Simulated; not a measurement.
## Point defect Ca_Al+V_N in wurtzite AlN

The numbers are results of PBE, PAW (plane waves to 420 eV), not measurements. The supercell holds 96 host sites (3×2×2 repeats of a cell of 8 atoms), with a 2×2×2 shifted k-point sampling for the final energies. Sites at the start: the Al site; N 1.90 Å away. Charged cells carry a point-charge image correction with potential alignment at far atoms. Dielectric constants: PBE linear response of the host. Host gap at this level: 4.03 eV. These values are not converged in cell size to better than tenths of an eV. The semilocal functional narrows the gap, so deep levels can fall outside it. Spin–orbit coupling is left out. Each state is the lowest found from its start.

The name describes the start; the neighbours show where the atoms ended.

Charges with a result: +2, +1, 0, −1. Others weren't obtained, and one of them could lie lower, also by skipping a charge.

| charge | moment (μB) | largest move off a lattice site (Å) | neighbours of the last Ca atom of the defect at the end (Å) | image correction with alignment (eV) |
|---|---|---|---|---|
| +2† | not spin-polarised | 0.75 | N 2.19, N 2.19, N 2.33, N 2.94 | 0.82 |
| +1 | 1.0 | 0.64 | N 2.19, N 2.19, N 2.31, N 2.95 | 0.22 |
| 0 | not spin-polarised | 0.24 | N 2.19, N 2.19, N 2.25, N 2.94 | – |
| −1 | 1.0 | 0.24 | N 2.20, N 2.21, N 2.28 | 0.17 |

† Not settled in this cell, so no level is given: charge +2: no spin-polarised start tried.

Transition levels above the valence-band maximum: ε(+1/0) = 1.05 eV; ε(0/−1) = 3.62 eV. With a charge missing or unsettled, these needn't be thermodynamic levels.

Flagged in the runs: a host whose relaxation on this sampling wasn't shown to rest.

All states together cost about 2.0 core-hours (a rough figure).
